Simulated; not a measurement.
Here is the system:

End structure of a constructed model of the (000-1) surface of 4H silicon carbide (in the relaxation 3 B–C bonds formed), C-terminated, (√3x√3)R30° B adatom at T4 (bottom of the slab: 3 H on 3 bottom sites):

```xyz
28
Lattice="4.6411 2.6796 0.0000 -4.6411 2.6796 0.0000 0.0000 0.0000 27.5000" Properties=species:S:1:pos:R:3 pbc="T T T"
Si    -1.5470     0.8932     9.6662
Si     1.5470     0.8932     9.6662
Si     0.0000     3.5727     9.6662
C      0.0000     0.0000    10.3004
C     -1.5470     2.6796    10.3004
C      1.5470     2.6796    10.3004
Si     0.0000     0.0000    12.2170
Si    -1.5470     2.6796    12.1839
Si     1.5470     2.6796    12.1839
C     -3.0711     1.7731    12.8250
C      0.0000     1.8130    12.8250
C      3.0711     1.7731    12.8250
Si    -3.0352     1.7524    14.7325
Si     0.0000     1.8544    14.7325
Si     3.0352     1.7524    14.7325
C      0.0000     0.0000    15.1149
C     -1.5470     2.6796    15.4805
C      1.5470     2.6796    15.4805
Si     0.0000     0.0000    16.8667
Si    -1.5470     2.6796    17.5402
Si     1.5470     2.6796    17.5402
C     -1.3457     0.7769    18.0053
C      1.3457     0.7769    18.0053
C      0.0000     3.8053    18.0053
H     -1.5444     0.8916     8.1663
H      1.5444     0.8916     8.1663
H      0.0000     3.5758     8.1663
B      0.0000     0.0000    18.7139
```

Model: 28-atom slab, 11.1 Å thick at the start with caps and adatoms (thin: gaps and levels are the slab's own), 6x6x1 mesh, Fermi-Dirac 0.025 eV, dipole correction, 6 atoms held, the rest relaxed; start symmetry kept, larger cells not searched; no spin, no spin-orbit, no U. In PBE it lies 0.26 eV a 1x1 cell over the lowest computed structure of the same composition ((√3x√3)R30° B adatom at H3).

Q: What is the computed gap of the slab on its k-mesh (PBE run with an electronic-structure code)?

A: 2.00 eV

Q: Predict the highest filled level below the top vacuum level from PBE.

A: 5.66 eV
